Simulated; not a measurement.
**PBE against r2SCAN: Rh, uniaxial strain ε_xx = +3.38 %**

Base system: Rh in the fcc (Cu type) structure (space group Fm-3m, No. 225; a = 3.832 Å; relaxed with 0.1 eV smearing). Axes: x, y, z lie along the cube axes.

(Cell as relaxed with PBE.)

Levels (PAW, earlier PAW set): PBE (420 eV, without spin-orbit coupling); r2SCAN (500 eV, without spin-orbit coupling).

Each level relaxes its own structure.

| base | PBE | r2SCAN |
|---|---|---|
| volume per atom | 14.07 Å³ | 13.74 Å³ |
| lattice parameter a | 3.832 Å | 3.802 Å |
| band gap | zero | zero |

Now apply this change: the cell is stretched by 3.38 % along x with no lateral relaxation; the atoms relax in the strained cell.

| quantity | PBE | r2SCAN |
|---|---|---|
| energy relative to the base (free energy F) | +19 meV/atom | +20 meV/atom |
| pressure (mean of the normal stresses, compression positive) | -7.6 GPa | -8.4 GPa |

PBE's energy relative to the base lies 1.3 meV/atom below r2SCAN's; PBE's pressure lies 0.8 GPa above r2SCAN's. Neither level is exact; r2SCAN is the comparison here, not a measurement.

Whether these cells are dynamically stable was not tested. All final runs are without spin polarisation. Rh lies near a magnetic instability that expansion can trigger; it was not tested.
